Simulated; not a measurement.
Starting structure for a constructed model of the (110) surface of bcc W, a layer of Sc in place of the third plane (bottom of the slab: a bare face, its two planes held).

```yaml
crystal:
  lattice:
    - [2.75768, 0.00000, 0.00000]
    - [-0.91923, 2.59996, 0.00000]
    - [0.00000, 0.00000, 27.50000]
  atoms:
    - { symbol: W, position: [0.50000, 0.50000, 0.29356] }
    - { symbol: W, position: [0.00000, 0.00000, 0.37544] }
    - { symbol: W, position: [0.50000, 0.50000, 0.45732] }
    - { symbol: Sc, position: [0.00000, 0.00000, 0.54094] }
    - { symbol: W, position: [0.50000, 0.50000, 0.62456] }
    - { symbol: W, position: [0.00000, 0.00000, 0.70644] }
```

These are PBE (plane waves to 420 eV, PAW) values and carry that method's errors.

Model: 6-atom slab, 11.4 Å thick at the start with caps and adatoms (thin: gaps and levels are the slab's own), 14x14x1 mesh, Fermi-Dirac 0.1 eV, dipole correction, 2 atoms held, the rest relaxed; held to the start's symmetry, so lower structures may exist; no spin, no spin-orbit, no U. Held atoms (counted from 1): 1, 2.

Problem. Which atoms move most when this structure relaxes, how far, and what energy is gained?

Solution. the energy falls by 0.20 eV. In PBE it lies 0.02 eV a 1x1 cell over the lowest computed structure of the same composition (a layer of Sc in place of the second plane). Moves over a fifth of the largest (Å, atoms counted from 1):

```csv
atom,Δx,Δy,Δz
W5,0.00,0.00,0.32
W6,0.00,0.00,0.22
Sc4,0.00,0.00,0.14
```

Path of the relaxation:

```json
[
 {"step": "1", "E − E_final (eV)": "0.199", "largest force component (eV/Å)": "1.763"},
 {"step": "2", "E − E_final (eV)": "0.129", "largest force component (eV/Å)": "1.121"},
 {"step": "3", "E − E_final (eV)": "0.006", "largest force component (eV/Å)": "0.287"},
 {"step": "4", "E − E_final (eV)": "0.000", "largest force component (eV/Å)": "0.021"},
 {"step": "5", "E − E_final (eV)": "0.000", "largest force component (eV/Å)": "0.002"}
]
```
